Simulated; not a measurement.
The starting structures come from a database of crystals and need not be the phases stable at ambient conditions.

 Where the default PAW files enter, the runs use the earlier of the program's two default sets.

Crystal: Mg2NF (I4_1/amd, not sure to be the ambient phase, 8 atoms a cell, 11.0 Å³ an atom); both levels run on this one cell.

Complex bands along the normal of (001) by the program (plane waves, PAW, no spin-orbit coupling). r2SCAN gives a gap of 2.92 eV and a slowest mid-gap decay of 0.248 1/Å.

**Question.** What does PBE give on the same cell, and what does that do to the current through 2 nm?

**Answer.** Gap 2.34 eV, κ = 0.214 1/Å. The mid-gap transmission through 2 nm changes by exp(2 × 20 × (0.248 − 0.214)) = a factor of 3.9 against r2SCAN.

The program is a quantum-chemistry and plane-wave code.
